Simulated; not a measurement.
Start of a relaxation of a bare W wire along [110], 15 atoms a period:

```
CELL_PARAMETERS angstrom
     15.50000     0.00000     0.00000
      0.00000    17.50000     0.00000
      0.00000     0.00000     4.48306
ATOMIC_POSITIONS crystal
  W  0.35539 0.31886 0.50000
  W  0.35539 0.40943 0.00000
  W  0.35539 0.50000 0.50000
  W  0.35539 0.59057 0.00000
  W  0.35539 0.68114 0.50000
  W  0.50000 0.31886 0.00000
  W  0.50000 0.40943 0.50000
  W  0.50000 0.50000 0.00000
  W  0.50000 0.59057 0.50000
  W  0.50000 0.68114 0.00000
  W  0.64461 0.31886 0.50000
  W  0.64461 0.40943 0.00000
  W  0.64461 0.50000 0.50000
  W  0.64461 0.59057 0.00000
  W  0.64461 0.68114 0.50000
```

All values below come from PBE (plane waves to 420 eV, PAW). Mesh 1×1×14. No spin polarisation, so a magnetic state wasn't tested. Periodic along z alone, with about 11 Å of vacuum beside it. An idealised model, cut from the bulk lattice. Values not marked SOC lack spin–orbit coupling. Fermi–Dirac width 0.05 eV. Atoms and the period are free.

Q: What does it relax into, and how much energy is released?

A: The free energy falls by 3.297 eV a period.

```
CELL_PARAMETERS angstrom
     15.50000     0.00000     0.00000
      0.00000    17.50000     0.00000
      0.00000     0.00000     4.25483
ATOMIC_POSITIONS crystal
  W  0.37544 0.32182 0.50000
  W  0.35616 0.40837 0.00000
  W  0.35462 0.50000 0.50000
  W  0.35616 0.59163 0.00000
  W  0.37544 0.67818 0.50000
  W  0.50000 0.32060 0.00000
  W  0.50000 0.41061 0.50000
  W  0.50000 0.50000 0.00000
  W  0.50000 0.58939 0.50000
  W  0.50000 0.67940 0.00000
  W  0.62456 0.32182 0.50000
  W  0.64384 0.40837 0.00000
  W  0.64538 0.50000 0.50000
  W  0.64384 0.59163 0.00000
  W  0.62456 0.67818 0.50000
```
